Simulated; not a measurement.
A 16-atom cell of Cd(S,Se) started in the wurtzite structure, site fractions S 0.625, Se 0.375, short-range order -0.07 in the first shell of the mixed sites (0 is random, a negative value favours unlike neighbours), space group P1 at the end. The mixed sublattice has 8 sites.

The mixing enthalpy is taken against the end members in the wurtzite type, relaxed in the same cell and mesh.

Methods: PBE (plane waves to 420 eV, PAW); HSE06 (plane waves to 420 eV, PAW). Geometries and values that name no level are of the first. Scalar-relativistic, without spin–orbit coupling; PBE gaps are too small against experiment. Its k-point mesh 3×4×4, Fermi–Dirac width 0.01 eV. HSE06 ran on meshes of its own (2×3×3); its edges and gaps are taken over the mesh and over extra points off it, mostly where PBE has its edges.

```json
[
 {"cell": "CdS", "energy at zero smearing (eV)": "-73262.646", "PBE gap (eV)": "1.115"},
 {"cell": "CdSe", "energy at zero smearing (eV)": "-109798.348", "PBE gap (eV)": "0.542"},
 {"cell": "Cd8S5Se3", "energy at zero smearing (eV)": "-86963.477", "PBE gap (eV)": "0.869"}
]
```

### Question
Work out the mixing enthalpy per mixed site and the interaction parameter Ω of a regular solution, and the gap bowing b.

### Answer
With x = 3/8 of the second end member, ΔH = [-86963.477 − 5/8 × (-73262.646) − 3/8 × (-109798.348)] / 8 = 7 meV against the separate end members. Ω = ΔH / x(1 − x) = 31 meV. b = [0.625 × 1.115 + 0.375 × 0.542 − 0.869] / x(1 − x) = 0.1 eV, from this one cell.
